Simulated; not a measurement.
A run: Cu with a change (tensor shear ε_xy = +2.89 %); the program, PBE, PAW, cutoff 420 eV, scalar-relativistic without spin-orbit coupling, earlier PAW set.

Input:

Input:
```yaml
crystal:
  lattice:
    - [0.0524389501, 1.8144965442, 1.8144965442]
    - [1.8144965442, 0.0524389501, 1.8144965442]
    - [1.8669354944, 1.8669354944, 0]
  atoms:
    - { symbol: Cu, position: [0, 0, 0] }
basis: { ecutwfc: 420, ecutrho_ratio: 4, xc_grid: 2, fft_grid_basis: typed }
kpoints: { mp_grid: { grid: [31, 31, 31] } }
hamiltonian:
  xc: pbe
  dispersion: none
  pseudopotentials: { paw: { folder: ./paw }, kind: paw }
scf: { occupations: { method: fermi_dirac, width: 0.1 }, convergence: { dr2_threshold: 0.0000000001 } }
relax: { f_tol: 0.005, max_steps: 50 }
output: { forces: true, stress: true }
checkpoint: { write: state.ck, write_every: 1000 }
```

Output (explanatory and most iteration lines left out):

```
Relaxation: its limit of steps is 50 (relax.max_steps)
Pseudopotential: Cu, paw, valence charge 19
Crystal: 1 atoms, lattice volume = 11.938 Å³
Basis set: ecut = 420 eV, 239 PW (Γ), exchange–correlation on 36×36×36 points (8 copies of the dense FFT grid, shifted against one another)
Bands: 14, of which v1, the nominal top of the filled ones, is band 10 counted from 1 (9 counted from 0)
Symmetry: 8 space group operations
Space group: Immm (ITA 71), of the structure as read, at distance tolerance 2.3e-5 Å
k-points: 4096 of 29791
Functional: x = pbe(κ = 0.804, μ = 0.2195149727645171), c = pbe(β = 0.06672455060314922)
SCF iter   1: F=—  HF=-6626.087963 eV  |F-HF|=—  |Δ(HF+E_count)|=         —  Δρ=2.66e-1  dr2=5.08e0  ethr=3.10e-3  ⟨swp⟩=4.9  Hψ=275293  notcnv=0
SCF iter   2: F=—  HF=-6625.422173 eV  |F-HF|=—  |Δ(HF+E_count)|=   6.66e-1  Δρ=1.28e-1  dr2=1.30e0  ethr=3.10e-3  ⟨swp⟩=2.8  Hψ=126722  notcnv=0  defer=336
SCF 1 converged in 8 iterations: F = -6625.178715 eV  dr2 = 4.23e-13
relax step   1: F+E_penalty+E_count = -6625.17871533 eV  Δ(F+E_penalty+E_count) = +0.000e0 eV  max|allowed force component| = 0.000e0 eV/Å  Δτ_max = 0.0000 Å  (8 SCF iters, accepted)
SCF converged after 8 iterations
Free energy (F): -6625.178715 eV
Internal energy: -6625.168526 eV  (E = F + TS)
E sigma→0 (E₀):  -6625.173621 eV
Entropy (-TS):   -0.010189 eV (-10.189 meV/atom)
Fermi energy:    16.145356 eV
--- Forces (eV/Å), atoms counted from 1 ---
  atom   1  Cu     0.00000000    -0.00000000     0.00000000
--- Stress (GPa, compression-positive) ---
        0.826714      -4.645529      -0.000000
       -4.645529       0.826714      -0.000000
       -0.000000      -0.000000      -0.062292
  P = ⅓ Tr σ = 0.5304 GPa (5.304 kbar)
--- Relaxed structure (1 steps of the walk, 1 accepted, 0 SCFs on fresh bases) ---
  atoms:
    - { symbol: Cu, position: [0.0, 0.0, 0.0] }
```

The cells carry an imposed strain or load. No phonon test of stability was made. The final runs are not spin-polarised. The cell was made from Cu in the fcc (Cu type) structure (space group Fm-3m, No. 225) by this change: tensor shear ε_xy = +2.89 %.
